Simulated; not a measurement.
Input and output of a self-consistent single point for MgF2 (P4_2/mnm, 6 atoms in the cell) (unnamed code).

Method: LDA (PW92), PAW files made with PBE (plane waves; the unnamed code).

```
MgF2
1.0
    4.73273     0.00000     0.00000
    0.00000     4.73273     0.00000
    0.00000     0.00000     3.12442
Mg F
2 4
Cartesian
  0.00000   0.00000   0.00000
  2.36636   2.36636   1.56221
  1.43402   1.43402   0.00000
  3.80038   0.93235   1.56221
  0.93235   3.80038   1.56221
  3.29871   3.29871   0.00000
```

Reference input (self-consistent single point, DFT, PBE, plane waves, PAW files): kpoints.mp_grid.grid = 4 4 6; hamiltonian.xc = pbe; hamiltonian.pseudopotentials = {kind: paw} (an earlier, softer set of the program's PAW files); scf.occupations.method = fermi_dirac; scf.occupations.width = 0.02 eV. This run's input differs from it in these lines:

Unnamed-code input:
```diff
@@ -16,3 +16,3 @@
 hamiltonian:
-  xc: pbe
+  xc: lda
   pseudopotentials:
```

The program printed (abridged):

```
SCF iter   1: F=—  HF=-6990.824556 eV  |F-HF|=—  |Δ(HF+E_count)|=         —  Δρ=1.18e-1  dr2=6.54e0  ethr=3.10e-3  ⟨swp⟩=6.1  Hψ=3479  notcnv=0
all-band conjugate gradients solve this SCF's bands
preconditioner: auto → Resta (q_TF=auto, 2.562 Å⁻¹)
SCF iter   2: F=—  HF=-6988.820176 eV  |F-HF|=—  |Δ(HF+E_count)|=    2.00e0  Δρ=4.70e-2  dr2=1.29e0  ethr=3.10e-3  ⟨swp⟩=3.0  Hψ=1624  notcnv=0  defer=48
   [... lines left out ...]
SCF iter   5: F=—  HF=-6988.418567 eV  |F-HF|=—  |Δ(HF+E_count)|=   2.87e-3  Δρ=1.23e-3  dr2=7.57e-4  ethr=2.31e-5  ⟨swp⟩=3.2  Hψ=1352  notcnv=0  defer=46
SCF iter   6: F=—  HF=-6988.418695 eV  |F-HF|=—  |Δ(HF+E_count)|=   1.28e-4  Δρ=1.48e-4  dr2=1.18e-5  ethr=1.58e-6  ⟨swp⟩=1.8  Hψ=967  notcnv=0  defer=46
SCF iter   7: F=—  HF=-6988.418698 eV  |F-HF|=—  |Δ(HF+E_count)|=   3.28e-6  Δρ=2.55e-5  dr2=2.97e-7  ethr=2.45e-8  ⟨swp⟩=2.0  Hψ=1044  notcnv=0  defer=46
SCF iter   8: F=-6988.418699 eV  HF=-6988.418699 eV  |F-HF|=2.77e-9  |Δ(HF+E_count)|=   5.34e-8  Δρ=2.42e-6  dr2=4.21e-9  ethr=2.08e-10  ⟨swp⟩=10.4  Hψ=3446  notcnv=0
SCF 1 converged in 8 iterations: F = -6988.418699 eV  dr2 = 4.21e-9
Free energy (F): -6988.418699 eV
Internal energy: -6988.418699 eV  (E = F + TS)
E sigma→0 (E₀):  -6988.418699 eV
Fermi energy:    4.501101 eV
--- Forces (eV/Å), atoms counted from 1 ---
  atom   1  Mg     0.00000000    -0.00000000     0.00000000
  atom   2  Mg     0.00000000     0.00000000     0.00000000
  atom   3  F      0.10515907     0.10515907     0.00000000
  atom   4  F      0.10515907    -0.10515907     0.00000000
  atom   5  F     -0.10515907     0.10515907     0.00000000
  atom   6  F     -0.10515907    -0.10515907     0.00000000
--- Stress (GPa, compression-positive) ---
       -9.597137       0.000000       0.000000
        0.000000      -9.597137       0.000000
        0.000000       0.000000     -10.835477
  P = ⅓ Tr σ = -10.0099 GPa (-100.099 kbar)
  The stress holds the Pulay correction. Without it, at fixed plane waves, as pw.x and ABINIT print it: P = -10.5847 GPa
```

The run converged in 8 iterations. Against the reference run the pressure goes from -2.21 to -10.01 GPa, the largest force goes from 0.072 to 0.149 eV/Å and the gap on the mesh goes from 6.661 to 6.319 eV.

The starting cell has typed, rounded lattice constants, without a prior relaxation at this level. Its lattice was rescaled by a random factor within 2.5 % of one. With a pressure of about -10 GPa the cell is away from its equilibrium volume at this level. The unnamed code's pressure includes its estimate of the finite-basis (Pulay) stress. Without the estimate this run gives -10.58 GPa.
